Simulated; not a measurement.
Seebeck coefficient (μV/K, mean over directions) of p-type AlN (P6_3mc) against carrier density, r2SCAN with spin-orbit coupling, rigid bands. Computed gap 4.88 eV; densities at which minority carriers matter at this gap, or further valleys turn the trend, are left out. Conductivity mass 1.02 mₑ (harmonic mean over directions), N_v = 6.2e19 cm⁻³ at 300 K.

```json
[
 {"hole density": "1e16 cm⁻³", "300 K": "967", "500 K": "[?]"},
 {"hole density": "1e17 cm⁻³", "300 K": "769", "500 K": "851"},
 {"hole density": "1e18 cm⁻³", "300 K": "571", "500 K": "652"},
 {"hole density": "3e18 cm⁻³", "300 K": "476", "500 K": "[?]"},
 {"hole density": "1e19 cm⁻³", "300 K": "374", "500 K": "[?]"},
 {"hole density": "3e19 cm⁻³", "300 K": "282", "500 K": "362"},
 {"hole density": "1e20 cm⁻³", "300 K": "188", "500 K": "264"},
 {"hole density": "3e20 cm⁻³", "300 K": "115", "500 K": "185"},
 {"hole density": "1e21 cm⁻³", "300 K": "71", "500 K": "126"}
]
```

Problem. Some entries are withheld; supply them.

Solution. 
- 1e16 cm⁻³, 500 K: 1049
- 3e18 cm⁻³, 500 K: 558
- 1e19 cm⁻³, 500 K: 455

Rigid bands with a gap fixed in temperature, one relaxation time for all states, no polarons or phonon drag, and whether or not such doping can be reached.
